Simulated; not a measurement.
```yaml
crystal:
  lattice:
    - [16.50000, 0.00000, 0.00000]
    - [0.00000, 16.50000, 0.00000]
    - [0.00000, 0.00000, 4.21187]
  atoms:
    - { symbol: Ru, position: [0.34336, 0.52398, 0.00000] }
    - { symbol: Ru, position: [0.34202, 0.61501, 0.50000] }
    - { symbol: Ru, position: [0.42184, 0.38805, 0.00000] }
    - { symbol: Ru, position: [0.41486, 0.47464, 0.50000] }
    - { symbol: Ru, position: [0.42152, 0.65935, 0.00000] }
    - { symbol: Ru, position: [0.50000, 0.34137, 0.50000] }
    - { symbol: Ru, position: [0.50000, 0.52379, 0.00000] }
    - { symbol: Ru, position: [0.50000, 0.62211, 0.50000] }
    - { symbol: Ru, position: [0.57816, 0.38805, 0.00000] }
    - { symbol: Ru, position: [0.58514, 0.47464, 0.50000] }
    - { symbol: Ru, position: [0.57848, 0.65935, 0.00000] }
    - { symbol: Ru, position: [0.65664, 0.52398, 0.00000] }
    - { symbol: Ru, position: [0.65798, 0.61501, 0.50000] }
```

Computed with PBE (plane waves to 420 eV, PAW). Mesh 1×1×14. No spin polarisation, so a magnetic state wasn't tested. Isolated but for its images some 11 Å away. A model structure. Only distortions within the start's symmetry and period were free. Buckling under compression is shut out by symmetry and the short period.

Say what this body is, and give its properties.

Bare Ru wire along [0001], 13 atoms a period. An idealised model, cut from the bulk lattice.
| Property | Result |
|---|---|
| largest distance between nuclei across the axis | 5.40 Å |
| energy over the bulk Ru | +1599 meV/atom |
| PBE gap | none (under 0.01 eV) |
| work function (PBE) | 4.40 eV |
| axial stiffness dF/dε | 87 nN |
